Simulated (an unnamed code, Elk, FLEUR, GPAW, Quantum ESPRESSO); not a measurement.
# Fe3PdN (Pm-3m, 5 atoms in the cell) computed with different codes at matched settings

Self-consistent single point, at a second geometry (lattice scaled by 0.98). First geometry:

```yaml
crystal:
  lattice:
    - [3.85023, 0.00000, 0.00000]
    - [0.00000, 3.85023, 0.00000]
    - [0.00000, 0.00000, 3.85023]
  atoms:
    - { symbol: Fe, position: [0.50000, 0.00000, 0.50000], spin: 4.0 }
    - { symbol: Fe, position: [0.00000, 0.50000, 0.50000], spin: 4.0 }
    - { symbol: Fe, position: [0.50000, 0.50000, 0.00000], spin: 4.0 }
    - { symbol: Pd, position: [0.00000, 0.00000, 0.00000] }
    - { symbol: N, position: [0.50000, 0.50000, 0.50000] }
```
(The spins are starting values, not results.)

Shared settings, as the unnamed code writes them: kpoints.mp_grid.grid = 6 6 6; scf.occupations.method = fermi_dirac; scf.occupations.width = 0.05 eV. Potentials and cutoffs stand in the table.

```csv
code,model,ΔF from the first geometry (meV/atom),size of the net moment (μB/atom),cutoff
Elk,"PBEsol, all-electron FP-LAPW, Elk's shipped species files, APW+lo basis with extra local orbitals",-9.1,1.54,rgkmax 8
Quantum ESPRESSO,"PBEsol, PseudoDojo standard norm-conserving (PBESOL) pseudopotentials",-8.4,1.60,90 Ry
FLEUR,"PBEsol, all-electron FLAPW (FLEUR), scalar-relativistic valence",-7.9,1.55,Kmax 4.7 1/bohr
unnamed code,"PBEsol, default PAW files made with PBE",-12.1,1.55,420 eV
GPAW,"PBEsol, GPAW PAW datasets PBEsol (made by gpaw-setup)",2.5,1.56,950 eV
```

On the unnamed code's run: the magnetic order is the one reached from the typed start; others were not searched systematically.

The spread over the programs that give each value: ΔF from the first geometry within 14.6 meV/atom; size of the net moment within 0.06 μB/atom.

Elk and FLEUR treat all electrons, but the usual bases taken here (sphere radii, linearisation, local orbitals, empty states) were not tested for convergence, so the values are no reference for the others. 

The starting cell comes from a database of computed structures (which also holds hypothetical and non-ambient phases and stackings), without a prior relaxation at this level. For this run, on top of that: lattice scaled by 0.98.

Keys are those of the unnamed code.
